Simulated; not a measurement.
The reference is CaF2 in the fluorite structure (space group Fm-3m, No. 225; a = 5.511 Å).

Level of theory: PBE, PAW, 420 eV (spin-orbit coupling left out).

Its conduction minimum is a single valley at Γ with mass 0.55 mₑ.

Modification: electron doping at 1.5×10^21 cm⁻³ (0.0628 per cell), with a uniform compensating background at fixed cell and a 300 K Fermi–Dirac width.

Question: Where would a parabolic band put the Fermi level, and where does the calculation put it?

Answer: k_F = (3π²n)^(1/3) = 0.354 Å⁻¹, so ħ²k_F²/2m = 0.87 eV above the band edge at zero temperature. The calculation gives 0.80 eV (to 0.05 eV), close to the parabolic estimate.

Carriers are added with a uniform compensating background; total energy and stress of such cells depend on the potential's zero and are not compared; many-body gap narrowing is missing at this level. The levels and masses belong to the bands next to the band gap. Masses are band curvatures over ±0.01 Å⁻¹ around the edge. Stability against distortions was not tested.
